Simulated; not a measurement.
# O on the 1x1 (100) surface of rock-salt MgO (cut with top plane Mg + O), one in a 2x2 cell, started at the site 'top Mg'

Computed with r2SCAN, at the PBE geometry and the start's symmetry (plane waves to 500 eV, PAW).

Model: 33-atom slab, 6.4 Å thick at the start under the adsorbate (thin: gaps and levels are the slab's own), 3x3x1 mesh, Fermi-Dirac 0.01 eV, dipole correction, single point; on the structure that PBE left under its start's symmetry; spin-polarised, ending with about 2.0 μB a cell; orders that need a larger cell were not tried, no spin-orbit, no U, no dispersion correction. The program's check for a lower electronic state was not made.

| Item | Value |
|---|---|
| adsorption energy against ½ O2(g) at the same level | 2.13 eV |
| change of the step from the bottom to the top vacuum level, against the clean slab | 0.96 eV |
| height of the binding atom over the mean of the host atoms within 0.3 Å of the top one | 2.056 Å |
| magnetic moment of the cell | 2.00 μB |
| nearest host atoms of the binding atom | Mg at 2.02 Å, O at 2.98 Å, O at 2.98 Å |

A negative adsorption energy means that the adsorbate is more stable on the surface than in its reference.
